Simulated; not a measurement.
PBE against r2SCAN: TaSi2, uniaxial strain ε_yy = −1.01 %

The parent structure is TaSi₂ (space group P6_222, No. 180; a = 4.803 Å, c = 6.603 Å). Axes: x lies along a and z along c of the hexagonal cell.

(Cell as relaxed with PBE.)

Levels (PAW): PBE (420 eV, no spin-orbit coupling); r2SCAN (500 eV, no spin-orbit coupling).

Each level relaxes its own structure.

```tsv
base	PBE	r2SCAN
volume per atom	14.66 Å³	14.40 Å³
lattice parameter a	4.803 Å	4.776 Å
band gap	zero	zero
```

Now apply this change: the cell is compressed by 1.01 % along y with no lateral relaxation; the atoms relax in the strained cell.

```csv
quantity,PBE,r2SCAN
energy relative to the base (free energy F),+1.7 meV/atom,___
shortest interatomic distance,2.565 Å,___
"pressure (mean of the normal stresses, compression positive)",1.8 GPa,___
```

### Question
Given the PBE results, estimate those of r2SCAN.

### Answer

- energy relative to the base (free energy F), r2SCAN: +1.8 meV/atom
- shortest interatomic distance, r2SCAN: 2.547 Å
- pressure (mean of the normal stresses, compression positive), r2SCAN: 1.9 GPa

PBE's shortest interatomic distance lies 0.018 Å above r2SCAN's (0.7 %). Neither level is exact; r2SCAN is the comparison here, not a measurement.

Without a gap, meshes like the base's 11×11×7 leave anisotropic stresses uncertain by several tenths of a GPa, and small strain energies with them. No phonon test of stability was made. All final runs are without spin polarisation. An odd electron count without spin: TaSi2.
